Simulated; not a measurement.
# Layer couplings of ZnSe

The computed stackings. The model is E = E0 − Σ J_n ⟨s_i s_(i+n)⟩ a layer, n up to 3.

Methods: PBE (plane waves to 420 eV, PAW); HSE06 (plane waves to 420 eV, PAW). Geometries and values that name no level are of the first. Spin–orbit coupling is left out; PBE gaps are too small against experiment. HSE06 ran on meshes of its own (6×6×1, 6×6×6); its edges and gaps are taken over the mesh and over extra points off it, mostly where PBE has its edges.

```
Hägg sequence  E − E(3C) (meV a layer)
-------------  -----------------------
----+                             +3.7
---++-++                          +4.5
----+-+                           +5.2
-----++                           +2.6
+                                  0.0
--+-++                            +6.1
```

Problem. Fit the couplings to all stackings.

Solution. J1 = +4.6, J2 = 0.0, J3 = 0.0 meV, rms error 0.0 meV a layer.
